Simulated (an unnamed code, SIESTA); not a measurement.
## BiO (R3m, 2 atoms in the cell) computed with different codes at matched settings

Self-consistent single point.

```xyz
2
Lattice="1.9999 1.1546 3.1223 -1.9999 1.1546 3.1223 0.0000 -2.3093 3.1223" Properties=species:S:1:pos:R:3 pbc="T T T"
Bi     0.0000     0.0000     0.0681
O      0.0000     0.0000     2.5077
```

Shared settings, as the unnamed code writes them: kpoints.mp_grid.grid = 10 10 10; magnetization.spin_orbit = true; scf.occupations.method = fermi_dirac; scf.occupations.width = 0.1 eV. Potentials and cutoffs stand in the table.

```csv
code,model,pressure (GPa),largest force (eV/Å),cutoff
unnamed code,"PBEsol with spin-orbit coupling, PAW files made with PBE",-0.90,0.007,420 eV
SIESTA,"GGA PBEsol with spin-orbit coupling, numerical atomic orbitals TZP, PseudoDojo PBEsol fully relativistic norm-conserving potentials (rewritten from UPF to PSML)",–,0.014,grid 400 Ry
```

The unnamed code's pressure is given without the correction for its finite plane-wave basis (Pulay stress); with the correction it is -0.68 GPa.

A dash marks a value that a program does not give, or that is left out as unsure.

The spread over the programs that give each value: largest force within 0.007 eV/Å.

SIESTA uses small atom-centred bases, whose incompleteness enters pressures, forces and empty levels differently from a plane-wave cutoff.

The starting cell comes from a database of computed structures (which also holds hypothetical and non-ambient phases and stackings), without a prior relaxation at this level.

Keys are those of the unnamed code.
